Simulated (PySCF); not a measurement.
Short convergence ladders for C (R-3m, 2 atoms in the cell)

```
CELL_PARAMETERS angstrom
      0.00000     1.79242     1.79242
      1.79242     0.00000     1.79242
      1.79242     1.79242     0.00000
ATOMIC_POSITIONS crystal
  C  0.00805 0.00805 0.00805
  C  0.25000 0.25000 0.25000
```

Base method: PBE, Gaussian basis gth-dzvp-molopt-sr, GTH pseudopotentials gth-pbe, FFT density fitting with multigrid (PySCF).

Base settings: cell.basis = gth-dzvp-molopt-sr; cell.pseudo = gth-pbe; cell.ke_cutoff = 110 Ha; make_kpts mesh = 4 4 4; mf.xc = PBE; smearing.sigma = 0.000367493 Ha; smearing.method = fermi; cell.precision = 1e-07; solver class = KRKS; density fitting = multigrid_numint.

Core times come from one kind of shared machine, to one figure; runs under 30 s give none.

**The setting basis**

Level: DFT PBE, Gaussian basis gth-cc-tzvp, GTH pseudopotentials gth-pbe, FFT density fitting with multigrid.

Moved along: cell.basis.

The second cell is the first with its lattice scaled by 0.98.

The mesh stays at the base's, so the ladder's end is converged at best in this setting alone.

The sets are ordered by size and need not be nested.

Only quantities that move along the ladder and can be compared are tabulated.

```tsv
basis (functions)	free energy less the last step's (meV/atom)	energy of the compressed cell less the first (meV/atom)	core time / last (rough)
gth-szv (8)	986.75	84.51	–
gth-szv-molopt-sr (8)	474.44	35.89	–
gth-dzv (16)	330.89	41.81	0.4
gth-cc-dzvp (26)	94.27	31.94	–
gth-dzvp (26)	94.27	31.94	0.5
gth-dzvp-molopt-sr (26)	12.69	25.69	0.7
gth-tzvp (34)	45.94	29.60	1
gth-cc-tzvp (58)	0.00	24.29	1
```

Coarsest basis (functions) that holds the free energy within 5 meV/atom: not settled: the last two steps still differ by 46 meV/atom, over half the tolerance, so the ladder does not show it.

Coarsest basis (functions) that holds the energy of the compressed cell less the first within 2 meV/atom: not settled: the last two steps still differ by 5.3 meV/atom, over half the tolerance, so the ladder does not show it.

gth-cc-dzvp (26) and gth-dzvp (26) agree to every digit shown in both columns, as one and the same set under two names would. Their agreement is therefore no sign of convergence: both lie about 94 meV/atom from the last step.

**The setting precision**

The mesh stays at the base's, so the ladder's end is converged at best in this setting alone.

Only quantities that move along the ladder and can be compared are tabulated.

```tsv
cell.precision	free energy less the last step's (meV/atom)	core time / last (rough)
0.001	-251856.03	0.5
0.0001	0.00	0.6
1e-05	0.00	0.6
1e-06	0.00	0.7
1e-07	0.00	0.7
1e-08	0.00	0.6
1e-10	0.00	0.9
1e-12	0.00	1
```

Coarsest cell.precision that holds the free energy within 1 meV/atom of the last step, with all finer ones: 0.0001; the step before is off by 250000 meV/atom. Such an energy is a numerical breakdown at too loose a precision, not a physical state; the same happens at 0.001 in the next ladder.

**The setting mesh by precision**

Moved along: cell.ke_cutoff.

Only quantities that move along the ladder and can be compared are tabulated.

| cell.precision | free energy less the last step's (meV/atom) | core time / last (rough) |
|---|---|---|
| 0.001 | -251841.71 | 0.4 |
| 0.0001 | 4.75 | 0.4 |
| 1e-05 | 2.63 | 0.5 |
| 1e-06 | 1.15 | 0.8 |
| 1e-07 | -0.09 | 0.3 |
| 1e-08 | 0.00 | 1 |

Coarsest cell.precision that holds the free energy within 0.5 meV/atom of the last step, with all finer ones: 1e-07; the step before is off by 1.2 meV/atom. The times scatter too much on the shared machines to rank these steps by cost.

On the base run: the starting cell has typed, rounded lattice constants, without a prior relaxation at this level. Its lattice was rescaled by up to half a per cent. One atom was moved a little off its site on purpose. Values carry the incompleteness of an atom-centred basis.
